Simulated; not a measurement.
**OH on the 1x1 (001) surface of C54 TiSi2 (cut with top plane 2 Si + Ti), one in a 1x1 cell, started at the site 'hollow Si-Si-Ti #2'**

Host crystal: C54 TiSi2, a metal or without a clear band gap (PBE).

Level of theory: r2SCAN, at the PBE geometry (plane waves to 500 eV, PAW).

Model: 14-atom slab, 6.4 Å thick at the start under the adsorbate (thin: gaps and levels are the slab's own), 8x8x1 mesh, Fermi-Dirac 0.1 eV, dipole correction, single point; no symmetry held, on the structure that PBE left; no spin, no spin-orbit, no U, no dispersion correction. At the end it is bonded to Ti. In PBE it is, or lies within 0.03 eV of, the lowest of the starts that converged; the order may differ at this level.

```
Item                                                                                                                                                               Value
--------------------------------------------------------------------------------------  --------------------------------------------------------------------------------
adsorption energy against H2O(g) − ½ H2(g) at the same level                                                                                                    -1.36 eV
work function of the top face                                                                                                                                    3.90 eV
change of the work function                                                                                                                                      0.21 eV
change of the step from the bottom to the top vacuum level, against the clean slab                                                                               0.23 eV
height of the binding atom over the mean of the host atoms within 0.3 Å of the top one                                                                        3.826 bohr
nearest host atoms of the binding atom                                                                                          Ti at 1.84 Å, Si at 3.36 Å, Si at 3.41 Å
caution                                                                                 the clean host was not checked against rearrangement in a larger or rattled cell
note                                                                                                     in the relaxation the adsorbate left its starting site by 1.6 Å
cost                                                                                                                                       very roughly 2.9 core-minutes
```

A negative adsorption energy means that the adsorbate is more stable on the surface than in its reference.
